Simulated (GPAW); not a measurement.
# A short convergence ladder for Zn (P6_3/mmc, 2 atoms in the cell)

```
Zn
1.0
    1.33665    -2.31515     0.00000
    1.33665     2.31515     0.00000
    0.00000     0.00000     4.97475
Zn
2
Direct
  0.33333   0.66667   0.25000
  0.66667   0.33333   0.75000
```

Base method: PBE, GPAW PAW datasets PBE (gpaw-data 1.0.1) (plane waves; GPAW).

Base settings: mode = pw; ecut = 850 eV; xc = PBE; kpts = 7 7 3; mesh shift (steps) = 0 0 0; occupations.name = methfessel-paxton; occupations.width = 0.1 eV; occupations.order = 0; nbands = -6; convergence.density = 1e-05 e/electron.

**Zone-centre phonons against the mesh**

In this ladder: symmetry.symmorphic = default; symmetry.tolerance = default; symmetry.point_group = false; displacement = 0.02 Å.

Frequencies are those of the unrelaxed cell, without the LO-TO term of polar crystals.

Only quantities that move along the ladder and can be compared are tabulated.

```csv
kpts,highest zone-centre frequency (cm⁻¹)
4 4 2,112.3
6 6 3,161.4
7 7 4,124.3
11 11 5,128.7
```

Coarsest kpts that holds the highest zone-centre frequency within 10 cm⁻¹ of the last step, with all finer ones: 7 7 4; the step before is off by 33 cm⁻¹.

On the base run: the starting cell has typed, rounded lattice constants, without a prior relaxation at this level. Its lattice was rescaled by up to half a per cent. Without a gap this mesh is coarse (it stands for a supercell whose shortest vector is 15 Å).
